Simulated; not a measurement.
An input for antipolar orthorhombic HfO2 with two In and one O vacancy, 48 sites:

Input:
```yaml
crystal:
  lattice:
    - [10.270704289, 0.036197712, 0.009774906]
    - [0.035779061, 10.143799903, -0.056013441]
    - [0.005043413, -0.029238586, 5.285658443]
  atoms:
    - { symbol: In, position: [0.383114864, 0.111441095, 0.499519691] }
    - { symbol: Hf, position: [0.877239797, 0.112429982, 0.463532153] }
    - { symbol: Hf, position: [0.122694971, 0.886218875, 0.532644914] }
    - { symbol: Hf, position: [0.623048264, 0.885236624, 0.536630337] }
    - { symbol: Hf, position: [0.369488786, 0.884729368, 0.972597299] }
    - { symbol: Hf, position: [0.873275273, 0.880836065, 0.963569783] }
    - { symbol: In, position: [0.115548166, 0.112087209, 0.025111486] }
    - { symbol: Hf, position: [0.626472141, 0.113358288, 0.041240593] }
    - { symbol: Hf, position: [0.125268748, 0.381214794, 0.540356998] }
    - { symbol: Hf, position: [0.630554752, 0.382436816, 0.529944525] }
    - { symbol: Hf, position: [0.374397206, 0.622300886, 0.455166932] }
    - { symbol: Hf, position: [0.875554796, 0.614149892, 0.467251298] }
    - { symbol: Hf, position: [0.121795374, 0.614773397, 0.031170069] }
    - { symbol: Hf, position: [0.63020532, 0.619456133, 0.040446898] }
    - { symbol: Hf, position: [0.388511539, 0.407330096, 0.941421376] }
    - { symbol: Hf, position: [0.877116701, 0.381701228, 0.96641776] }
    - { symbol: O, position: [0.503887722, 0.483120974, 0.257747566] }
    - { symbol: O, position: [1.001558028, 0.479605621, 0.265228945] }
    - { symbol: O, position: [0.001912944, 0.521080431, 0.740615071] }
    - { symbol: O, position: [0.504809149, 0.526494037, 0.731703864] }
    - { symbol: O, position: [0.254348615, 0.530302056, 0.748659748] }
    - { symbol: O, position: [0.752277936, 0.521440964, 0.763712255] }
    - { symbol: O, position: [0.252881619, 0.465210398, 0.226743678] }
    - { symbol: O, position: [0.751368941, 0.477700914, 0.242092129] }
    - { symbol: O, position: [0.246578215, 0.012911606, 0.739941451] }
    - { symbol: O, position: [0.746643772, 0.022018069, 0.736184345] }
    - { symbol: O, position: [0.252969581, 0.997335231, 0.247149481] }
    - { symbol: O, position: [0.749503051, 0.979319644, 0.259468115] }
    - { symbol: O, position: [-0.004341882, 0.967741984, 0.246154778] }
    - { symbol: O, position: [0.504225283, 0.972080513, 0.248918572] }
    - { symbol: O, position: [0.500441398, 0.016477997, 0.786102477] }
    - { symbol: O, position: [0.991654861, 0.015640905, 0.752235643] }
    - { symbol: O, position: [0.305202263, 0.287228224, 0.666764677] }
    - { symbol: O, position: [0.807681687, 0.286470759, 0.62969924] }
    - { symbol: O, position: [0.194004607, 0.713530584, 0.360357052] }
    - { symbol: O, position: [0.691380506, 0.712929582, 0.373185351] }
    - { symbol: O, position: [0.439567813, 0.709211353, 0.119095056] }
    - { symbol: O, position: [0.937554758, 0.707582499, 0.126771185] }
    - { symbol: O, position: [0.057444476, 0.294094902, 0.873377788] }
    - { symbol: O, position: [0.556430665, 0.287593066, 0.860988741] }
    - { symbol: O, position: [0.058374859, 0.212852171, 0.380847379] }
    - { symbol: O, position: [0.550171247, 0.219937283, 0.351959874] }
    - { symbol: O, position: [0.438497134, 0.789001501, 0.625761786] }
    - { symbol: O, position: [0.942119108, 0.783469121, 0.6303782] }
    - { symbol: O, position: [0.185678815, 0.786470881, 0.871574993] }
    - { symbol: O, position: [0.690578686, 0.788162843, 0.872215028] }
    - { symbol: O, position: [0.807968562, 0.212416845, 0.130274654] }
basis:
  ecutwfc: 500
  ecutrho_ratio: 4
  xc_grid: 4
kpoints:
  mp_grid: { grid: [2, 2, 4] }
hamiltonian:
  xc: r2scan
  dispersion: none
  pseudopotentials: { kind: paw }
scf:
  n_extra_bands: 35
  occupations: { method: fermi_dirac, width: 0.01 }
  convergence: { dr2_threshold: 0.000000001 }
output:
  eigenstates: { kpoints: [[0, 0, 0]], e_range: [-4, 6], localisation: true }
  eigenvalues: true
```

Level of theory: r2SCAN (plane waves to 500 eV, PAW). No spin–orbit coupling. Its k-point mesh 2×2×4, Fermi–Dirac width 0.01 eV.

**Question.** Write the closing report of this run, without the band table and long remarks, to eight decimals at most.

**Answer.** 
```
SCF converged after 13 iterations
Free energy (F): -249197.448911 eV
Harris-Foulkes:  -249197.448911 eV  (|F-HF|=1.46e-10)
Internal energy: -249197.448911 eV  (E = F + TS)
E sigma→0 (E₀):  -249197.448911 eV
Fermi energy:    14.972165 eV
--- Per-component energies (eV) ---
  E_band       = -519.194485
  E_kinetic    = 11834.433750
  E_local      = -92376.718018  (includes V_loc(G=0)·N_el)
  E_nonlocal   = -15249.844876
  E_hartree    = 42144.022628
  E_xc         = -6642.413448
  E_vxc        = -7586.111805  (∫ρ·V_xc dr)
  E_paw        = -110658.714495  (= ΣΔE_a)
  E_vpaw       = 18149.105969  (= ΣTr[D̂ρ^β])
  E_aug_tail   = 0.031990  (compensation charges beyond the density's cutoff)
  E_vtau       = 421.863123  (kinetic-family band-sum trace: ∫τ·v_τ [+ j·A + Jᵃ·Aᵃ] dr)
  E_ewald      = -78253.688671
  E_core_change = 5.442229  (= ΣΔE_core)
  E_smearing   = 0.000000  (= −TS)
  E_closure    = 0.000000  (closes the sum)
  Σ components = -249197.448911   (vs F -249197.448911, Δ=0.00e0)
```

Cost: around 6 core-minutes (rough).
